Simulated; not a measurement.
A 55-atom cell of N interstitial in CoAl (Pm-3m), charge 0, off equilibrium (a step of a relaxation). All values below come from PBE, PAW (plane waves to 420 eV). 4×4×4 shifted k-points, no spin polarisation. The relaxation began from host sites. No random moves were made, so the site's symmetry is held. Other starts of this defect can end lower.

```
55
Lattice="8.556 0.000 0.000 0.000 8.556 0.000 0.000 0.000 8.556" Properties=species:S:1:pos:R:3 pbc="T T T"
Al     0.000    -0.070    -0.342
Co     1.558     1.407     1.426
Al     0.000    -0.070     3.194
Co     1.446     1.454     4.305
Al     0.000     0.020     5.704
Co     1.446     1.454     7.103
Al     0.000     2.874    -0.017
Co     1.419     4.280     1.426
Al     0.000     2.874     2.869
Co     1.432     4.291     4.275
Al     0.000     2.870     5.704
Co     1.432     4.291     7.133
Al     0.000     5.711    -0.007
Co     1.431     7.177     1.426
Al     0.000     5.711     2.859
Co     1.461     7.115     4.319
Al     0.000     5.695     5.704
Co     1.461     7.115     7.089
Al     2.894     0.011    -0.038
Co     4.278     1.454     1.426
Al     2.894     0.011     2.890
Co     4.278     1.456     4.291
Al     2.870     0.017     5.704
Co     4.278     1.456     7.117
Al     2.858     2.866     0.000
Co     4.278     4.290     1.426
Al     2.858     2.866     2.852
Co     4.278     4.292     4.270
Al     2.858     2.880     5.704
Co     4.278     4.292     7.138
Al     2.849     5.717     0.013
Co     4.278     7.150     1.426
Al     2.849     5.717     2.839
Co     4.278     7.118     4.293
Al     2.865     5.687     5.704
Co     4.278     7.118     7.114
Al     5.662     0.011    -0.038
Co     6.998     1.407     1.426
Al     5.662     0.011     2.890
Co     7.110     1.454     4.305
Al     5.686     0.017     5.704
Co     7.110     1.454     7.103
Al     5.698     2.866     0.000
Co     7.137     4.280     1.426
Al     5.698     2.866     2.852
Co     7.124     4.291     4.275
Al     5.698     2.880     5.704
Co     7.124     4.291     7.133
Al     5.706     5.717     0.013
Co     7.125     7.177     1.426
Al     5.706     5.717     2.839
Co     7.095     7.115     4.319
Al     5.691     5.687     5.704
Co     7.095     7.115     7.089
N      0.000     0.230     1.426
```

### Question
Which atoms (counted from 1) feel the largest forces, and how much energy is released from this step to the end of the relaxation?

### Answer

| atom | Fx | Fy | Fz | size (eV/Å) |
|---|---|---|---|---|
| Al1 | 0.00 | 0.60 | 0.75 | 0.96 |
| Al3 | 0.00 | 0.60 | -0.75 | 0.96 |
| Co2 | -0.66 | -0.17 | 0.00 | 0.68 |
| Co38 | 0.66 | -0.17 | 0.00 | 0.68 |
| N55 | 0.00 | -0.52 | 0.00 | 0.52 |
From this step to the end, relaxation lowers the energy by 0.25 eV.
